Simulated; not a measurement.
Base system: Mg₂Si (space group Fm-3m, No. 225; a = 6.326 Å).

Modification: every lattice vector is shortened by 3.79 %, atoms relaxed at fixed cell.

Levels (PAW): PBEsol (420 eV, no spin-orbit coupling); r2SCAN (500 eV, scalar-relativistic without spin-orbit coupling).

The geometry is relaxed with PBEsol.

PBEsol gap character: absent
PBEsol pressure: 8.2 GPa
PBEsol band gap: zero

**Question.** What does r2SCAN give at this geometry for the gap character, pressure, band gap and electron mass?

**Answer.** The gap character goes from absent to indirect, Γ → X; the pressure increases by 0.8 GPa (8.2 GPa → 9.0 GPa); the band gap changes from zero to 0.29 eV; the electron mass amounts to 0.57 mₑ along k, 0.18 mₑ across (at X).

Single points use the geometry relaxed with PBEsol. Their cutoffs differ, which shifts pressures a little. The cells carry an imposed strain or load. Effective masses come from finite differences of ±0.01 Å⁻¹. Along k means along the line from Γ to the band edge. Whether these cells are dynamically stable was not tested. All final runs are without spin polarisation. The zero or small gap of Mg2Si can change with the level of theory.
